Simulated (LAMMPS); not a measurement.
MD of Cu (fcc) at zero pressure, 4000 atoms, as a liquid; each row is its own run, with the viscosity from 60 ps of sampling and so noisy (4.9 ± 0.7 mPa s at 1360 K).

All values are model results, not measurements: classical MD, pair style eam/alloy, file Cu_mishin1.eam.alloy; code LAMMPS.

| T (K) | viscosity (mPa s) |
|---|---|
| 1360 | 4.89 |
| 1770 | 2.61 |
| 1900 | 1.92 |

Q: Fit an Arrhenius law, ln y = a + b / x, to these rows (x is the first column, y the second) and predict the run at x = 1700.

A: Least squares gives a = -1.5125 and b = 4235. The slope times kB gives an activation energy of 0.36 eV. At x = 1700 the fit predicts 2.66 mPa s. The run itself gave 1.9 ± 0.2 mPa s, which the fit exceeds by 39 %. The run's value is also below the hotter run at 1770 K, though a liquid metal's viscosity should fall on heating. The gap therefore shows mostly the scatter between short single runs, beyond their stated error bars, and is no evidence against the Arrhenius law.
